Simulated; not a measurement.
The starting structures come from a database of crystals and need not be the phases stable at ambient conditions.

 Where the default PAW files enter, the runs use the earlier of the program's two default sets.

Input:

```yaml
crystal:
  lattice:
    - [4.81270, 0.00000, 0.00000]
    - [0.86289, 4.96659, 0.00000]
    - [0.00000, 0.00000, 4.87188]
  atoms:
    - { symbol: Ti, position: [0.72256, 0.71315, 0.44719] }
    - { symbol: Ti, position: [0.27744, 0.28685, 0.55281] }
    - { symbol: Ti, position: [0.27744, 0.78685, 0.94719] }
    - { symbol: Ti, position: [0.72256, 0.21315, 0.05281] }
    - { symbol: O, position: [0.55464, 0.96677, 0.74237] }
    - { symbol: O, position: [0.44536, 0.03323, 0.25763] }
    - { symbol: O, position: [0.44536, 0.53323, 0.24237] }
    - { symbol: O, position: [0.55464, 0.46677, 0.75763] }
    - { symbol: O, position: [0.93616, 0.35156, 0.32303] }
    - { symbol: O, position: [0.06384, 0.64844, 0.67697] }
    - { symbol: O, position: [0.06384, 0.14844, 0.82303] }
    - { symbol: O, position: [0.93616, 0.85156, 0.17697] }
```

Space group of this cell: P2_1/c. The cell is taken as given; by r2SCAN its mean pressure is -1.4 GPa.

The current runs along the normal of the first two printed vectors. All runs by the program, plane waves and PAW, without spin-orbit coupling; the base is r2SCAN. No run relaxes the ions: all keep the fractional positions printed above. Gaps are between the band edges found on the k-mesh, which is 6×6×6, but 8×6×6 in the two runs whose lengths across the current are scaled by 0.98 (alone or with all others), so small differences in gap between these and the rest may come from the mesh. κ is the slowest decay along the current at the energy nearest mid-gap on a grid with steps of 0.12 to 0.14 eV, so differences in κ of a few thousandths may come from that grid.

| run | mean pressure (GPa) | gap (eV) | mid-gap κ (1/Å) |
|---|---|---|---|
| base | -1.4 | 2.67 | 0.385 |
| all lengths scaled by 0.98 | 16.6 | 2.81 | 0.385 |
| all lengths scaled by 1.02 | -15.2 | ? | ? |
| lda in place of r2scan | -10.6 | 2.21 | 0.354 |
| lengths across the current scaled by 0.98, ions clamped | 10.0 | ? | ? |
| lengths across the current scaled by 1.02, ions clamped | -10.9 | 2.55 | 0.385 |
| lengths along the current scaled by 0.97, ions clamped | 7.3 | 2.77 | 0.388 |
| lengths along the current scaled by 1.03, ions clamped | -8.8 | 2.48 | 0.379 |
| pbesol in place of r2scan | -3.8 | ? | ? |

Problem. Complete the blanks.

Solution. 
- all lengths scaled by 1.02, gap (eV): 2.47
- all lengths scaled by 1.02, mid-gap κ (1/Å): 0.383
- lengths across the current scaled by 0.98, ions clamped, gap (eV): 2.68
- lengths across the current scaled by 0.98, ions clamped, mid-gap κ (1/Å): 0.382
- pbesol in place of r2scan, gap (eV): 2.26
- pbesol in place of r2scan, mid-gap κ (1/Å): 0.358
